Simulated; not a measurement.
# Worked example: self-consistent single point of Pd (P-3m1, 2 atoms in the cell) in the unnamed code

Level of theory: LDA (PW92), default PAW files made with PBE (plane waves; the unnamed code).

This input was run:

Unnamed-code input:
```yaml
crystal:
  lattice:
    - [2.775319, 0.000000, 0.000000]
    - [-1.387659, 2.403497, 0.000000]
    - [0.000000, 0.000000, 4.615003]
  atoms:
    - { symbol: Pd, position: [0.666667, 0.333333, 0.760834], spin: 1.0 }
    - { symbol: Pd, position: [0.333333, 0.666667, 0.250000], spin: 1.0 }
basis:
  ecutwfc: 420.0
kpoints:
  mp_grid: { grid: [12, 12, 6] }
hamiltonian:
  xc: lda
  pseudopotentials: { kind: paw }
magnetization:
  spin_polarized: true
scf:
  occupations: { method: fermi_dirac, width: 0.1 }
output:
  forces: true
  eigenvalues: true
  stress: true
```

The program printed (abridged):

```
WARN the atoms were moved onto the symmetric positions of the space group found under crystal.symmetry.tolerance 1.0e-5 (fractional …
WARN dft: RAYON_NUM_THREADS=1 ignored (pool sized by the plan → 1); use --threads N
Pseudopotentials: kind: paw
Pseudopotential: Pd, paw, valence charge 18
Crystal: 2 atoms, lattice volume = 30.784 Å³
Basis set: ecut = 420 eV, 591 PW (Γ)
Bands: 23, of which v1, the nominal top of the filled ones, is band 18 counted from 1 (17 counted from 0)
Symmetry: 12 space group operations
Space group: P-3m1 (ITA 164), of the structure as read, at distance tolerance 3.1e-5 Å
Magnetic group: BNS 164.85 (UNI 1315), of the structure as read, at distance tolerance 3.1e-5 Å
k-points: 100 of 864
PAW frozen core: Pd, regenerated for the run's functional, and the local potential with it
Initial density: superposition of atomic densities (chi_scale 0.1, normalization cell)
Starting moments: Σ|m| = 2 μB on 2 of 2 sites
Initial wavefunctions: pseudopotential atomic-orbital guess
Eigensolver: davidson
Functional: x = slater, c = lda
SCF iter   1: F=—  HF=-13691.514394 eV  |F-HF|=—  |Δ(HF+E_count)|=         —  Δρ=1.12e-1 (↑1.12e-1 ↓6.48e-2)  dr2=9.28e0  dr2_m=2.81e-1  M=1.115 μB ∫|m|=1.144 μB  β_m=0.30  ethr=3.10e-3  ⟨swp⟩=5.0  Hψ=19502  notcnv=0
all-band conjugate gradients solve this SCF's bands
preconditioner: auto → Kerker (q_TF=auto, 2.800 Å⁻¹)
spin=Collinear: Kerker preconditioning applied to the charge; magnetization (m = ρ↑ − ρ↓) channel mixes plain (no charge-response kernel on spin).
SCF iter   2: F=—  HF=-13689.806431 eV  |F-HF|=—  |Δ(HF+E_count)|=    1.71e0  Δρ=6.91e-2 (↑6.91e-2 ↓3.59e-2)  dr2=2.97e0  dr2_m=1.94e-1  M=0.972 μB ∫|m|=1.015 μB  β_m=0.30  ethr=3.10e-3  ⟨swp⟩=2.2  Hψ=9235  notcnv=0  defer=24
spin-set hold released at iteration 2 (site moments show no strong build)
SCF iter   3: F=—  HF=-13689.015545 eV  |F-HF|=—  |Δ(HF+E_count)|=   7.91e-1  Δρ=3.06e-2 (↑2.28e-2 ↓3.06e-2)  dr2=1.19e-1  dr2_m=1.37e-1  M=0.849 μB ∫|m|=0.901 μB  β_m=0.30  ethr=3.10e-3  ⟨swp⟩=2.2  Hψ=8070  notcnv=0  defer=24
SCF iter   4: F=—  HF=-13689.005172 eV  |F-HF|=—  |Δ(HF+E_count)|=   1.04e-2  Δρ=2.23e-2 (↑1.82e-2 ↓2.23e-2)  dr2=2.15e-2  dr2_m=1.05e-1  M=0.821 μB ∫|m|=0.865 μB  β_m=0.65  ethr=3.29e-4  ⟨swp⟩=3.0  Hψ=9928  notcnv=0  defer=33
SCF iter   5: F=—  HF=-13689.040493 eV  |F-HF|=—  |Δ(HF+E_count)|=   3.53e-2  Δρ=8.59e-3 (↑4.81e-3 ↓8.59e-3)  dr2=5.48e-3  dr2_m=1.21e-2  M=0.583 μB ∫|m|=0.618 μB  β_m=0.82  ethr=5.97e-5  ⟨swp⟩=2.8  Hψ=8442  notcnv=0  defer=33
SCF iter   6: F=—  HF=-13689.045514 eV  |F-HF|=—  |Δ(HF+E_count)|=   5.02e-3  Δρ=3.25e-3 (↑3.25e-3 ↓2.95e-3)  dr2=5.98e-5  dr2_m=2.69e-3  M=0.400 μB ∫|m|=0.424 μB  β_m=0.91  ethr=1.52e-5  ⟨swp⟩=1.5  Hψ=5621  notcnv=0  defer=33
SCF iter   7: F=—  HF=-13689.049102 eV  |F-HF|=—  |Δ(HF+E_count)|=   3.59e-3  Δρ=8.63e-4 (↑6.42e-4 ↓8.63e-4)  dr2=9.88e-5  dr2_m=1.32e-4  M=0.117 μB ∫|m|=0.122 μB  β_m=0.96  ethr=1.66e-7  ⟨swp⟩=3.1  Hψ=9606  notcnv=0  defer=33
SCF iter   8: F=—  HF=-13689.049342 eV  |F-HF|=—  |Δ(HF+E_count)|=   2.40e-4  Δρ=2.37e-4 (↑2.37e-4 ↓2.33e-4)  dr2=1.27e-5  dr2_m=1.18e-5  M=0.034 μB ∫|m|=0.035 μB  β_m=0.98  ethr=1.66e-7  ⟨swp⟩=2.1  Hψ=7392  notcnv=0  defer=33
SCF iter   9: F=—  HF=-13689.049363 eV  |F-HF|=—  |Δ(HF+E_count)|=   2.12e-5  Δρ=4.76e-5 (↑4.76e-5 ↓4.17e-5)  dr2=1.12e-6  dr2_m=6.68e-8  M=0.002 μB ∫|m|=0.003 μB  β_m=0.97  ethr=3.52e-8  ⟨swp⟩=2.0  Hψ=6673  notcnv=0  defer=33
SCF iter  10: F=—  HF=-13689.049363 eV  |F-HF|=—  |Δ(HF+E_count)|=   3.79e-8  Δρ=1.25e-5 (↑9.71e-6 ↓1.25e-5)  dr2=8.89e-8  dr2_m=7.60e-9  M=-0.001 μB ∫|m|=0.001 μB  β_m=0.98  ethr=2.78e-10  ⟨swp⟩=3.3  Hψ=18273  notcnv=0
SCF iter  11: F=—  HF=-13689.049363 eV  |F-HF|=—  |Δ(HF+E_count)|=  7.33e-10  Δρ=2.59e-6 (↑2.59e-6 ↓1.85e-6)  dr2=2.26e-9  dr2_m=7.36e-10  M=-0.000 μB ∫|m|=0.000 μB  β_m=0.99  ethr=2.47e-10  ⟨swp⟩=3.0  Hψ=12523  notcnv=0
SCF iter  12: F=-13689.049363 eV  HF=-13689.049363 eV  |F-HF|=3.09e-11  |Δ(HF+E_count)|=   1.10e-9  Δρ=5.43e-7 (↑5.43e-7 ↓3.69e-7)  dr2=1.16e-10  dr2_m=3.02e-11  M=-0.000 μB ∫|m|=0.000 μB  ethr=6.27e-12  ⟨swp⟩=2.6  Hψ=9445  notcnv=0
SCF 1 converged in 12 iterations: F = -13689.049363 eV  dr2 = 1.16e-10
WARN: the starting moments were not kept: the SCF closed with an absolute magnetisation of 5.5e-5 μB, where they sum to 2 μB in size (2 sites) …
SCF converged after 12 iterations
Magnetization: -0.0001 μB (18.0000 up, 18.0000 down)
Absolute magnetization: 0.0001 μB (∫|ρ↑−ρ↓|, with the PAW one-centre terms)
Spin contamination: 0.0000 ħ² per cell (⟨S²⟩ above its minimum at these occupations)
Per-site moments (μB) at R_I (Å): [(-2.7280952645348633e-5, 1.1419459781113268), (-2.728095264531814e-5, 1.1419459781113268)]
Free energy (F): -13689.049363 eV
Harris-Foulkes:  -13689.049363 eV  (|F-HF|=3.09e-11)
Internal energy: -13688.903319 eV  (E = F + TS)
E sigma→0 (E₀):  -13688.976341 eV
Entropy (-TS):   -0.146044 eV (-73.022 meV/atom)
Fermi energy:    18.378121 eV
--- Per-component energies (eV) ---
  E_band       = -318.687498
  E_kinetic    = 1024.591856
  E_local      = -3628.802506  (includes V_loc(G=0)·N_el)
  E_nonlocal   = 446.069068
  E_hartree    = 1462.001570
  E_xc         = -334.227955
  E_vxc        = -421.182078  (∫ρ·V_xc dr)
  E_paw        = -7245.360942  (= ΣΔE_a)
  E_vpaw       = -663.366953  (= ΣTr[D̂ρ^β])
  E_aug_tail   = 0.000414  (compensation charges beyond the density's cutoff)
  E_ewald      = -5414.536292
  E_core_change = 1.361468  (= ΣΔE_core)
  E_smearing   = -0.146044  (= −TS)
  E_closure    = 0.000000  (closes the sum)
  Σ components = -13689.049363   (vs F -13689.049363, Δ=0.00e0)
--- Forces (eV/Å), atoms counted from 1 ---
  atom   1  Pd    -0.00000000     0.00000000    -0.34436881
  atom   2  Pd     0.00000000    -0.00000000     0.34436881
  max |Σ_I F_I| component: 5.55e-17 eV/Å
--- Stress (GPa, compression-positive) ---
      -14.018932       0.000000       0.000000
       -0.000000     -14.018932      -0.000000
        0.000000      -0.000000     -13.460978
  P = ⅓ Tr σ = -13.8329 GPa (-138.329 kbar)
  The stress holds the Pulay correction. Without it, at fixed plane waves, as pw.x and ABINIT print it: P = -13.8603 GPa
--- Band table (eV; the first three rows and the last of 200) ---
  k-point 0 ↑: bands = ["-65.4950", "-65.4525", "-31.3972", "-31.1335", "-31.1335", "-31.0862", "-31.0862", "-31.0559", "11.3998", "13.2911", "15.5705", "15.7680", "15.7680", "16.0966", "16.0966", "16.7655", "16.7655", "18.1320", "18.1320", [...]
  k-point 1 ↑: bands = ["-65.4923", "-65.4552", "-31.3752", "-31.1304", "-31.1304", "-31.0893", "-31.0893", "-31.0786", "11.6340", "13.3249", "15.5091", "15.7160", "15.7160", "16.0270", "16.0270", "16.9347", "16.9347", "18.1009", "18.1009", [...]
  k-point 2 ↑: bands = ["-65.4850", "-65.4625", "-31.3156", "-31.1397", "-31.1224", "-31.1224", "-31.0974", "-31.0974", "12.2710", "13.3384", "15.4076", "15.6698", "15.6698", "15.8684", "15.8684", "16.6382", "17.3019", "17.3019", "17.9708", [...]
  k-point 99 ↓: bands = ["-65.4369", "-65.4369", "-31.3635", "-31.3635", "-31.3215", "-31.3034", "-31.1346", "-31.1346", "14.4777", "14.4777", "14.8033", "15.0330", "15.7044", "15.7044", "16.5360", "16.7425", "18.1803", "18.1803", "25.0984", [...]
```

The run converged in 12 iterations.

The starting cell comes from a database of computed structures (which also holds hypothetical and non-ambient phases and stackings), without a prior relaxation at this level. Its lattice was rescaled by up to half a per cent. It is a hypothetical hexagonal close-packed form of palladium, whose ordinary phase is face-centred cubic. One atom was moved a little off its site along c on purpose, which lowers the symmetry to P-3m1 and causes the forces. The starting moments vanished: the run ended non-magnetic. The program warned that a starting moment was not kept. With a pressure of about -14 GPa the cell is away from its equilibrium volume at this level. The unnamed code's pressure includes its estimate of the finite-basis (Pulay) stress.
